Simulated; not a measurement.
## Stishovite (SiO2): band gap by level of theory

No measured gap is used here.

```json
[
 {"level (code)": "LDA", "value (eV)": "5.60 (direct)", "cell (Å³/atom)": "7.76"},
 {"level (code)": "PBE", "value (eV)": "5.62 (direct)", "cell (Å³/atom)": "7.76"},
 {"level (code)": "RPBE", "value (eV)": "5.69 (direct)", "cell (Å³/atom)": "7.76"},
 {"level (code)": "PBE-D3(BJ)", "value (eV)": "5.30", "cell (Å³/atom)": "7.90"},
 {"level (code)": "PBE-D4", "value (eV)": "5.31", "cell (Å³/atom)": "7.90"},
 {"level (code)": "rVV10", "value (eV)": "4.86", "cell (Å³/atom)": "8.11"},
 {"level (code)": "r²SCAN", "value (eV)": "6.58 (direct)", "cell (Å³/atom)": "7.76"},
 {"level (code)": "B3LYP (VWN-RPA form)", "value (eV)": "8.09 (direct)", "cell (Å³/atom)": "7.76"},
 {"level (code)": "r²SCAN0", "value (eV)": "9.14 (direct)", "cell (Å³/atom)": "7.76"},
 {"level (code)": "G0W0@PBE", "value (eV)": "8.78 ± 0.008 (direct)", "cell (Å³/atom)": "7.76"},
 {"level (code)": "G0W0@PBEsol", "value (eV)": "8.78 ± 0.010 (direct)", "cell (Å³/atom)": "7.77"}
]
```

Computed values are for a static lattice.  A ± on a computed value is a rough bar: the spread of its extrapolation, a floor set from checks against published values, or a statistical error. PBE-D3(BJ), PBE-D4, rVV10: the gap is read on the k mesh or supercell of the run alone and can be too large. Values are at the measured cell (atoms relaxed with PBEsol; for G0W0@PBEsol, at their published positions); PBE-D3(BJ) at the level's own equilibrium cell; PBE-D4 at the level's own equilibrium cell; rVV10 at the level's own equilibrium cell. Cutoffs and k meshes differ between the levels. The program's density-functional and Hartree–Fock values are scalar-relativistic unless marked +SOC, with PAW data made under PBE.

The program is a code for electronic structure.
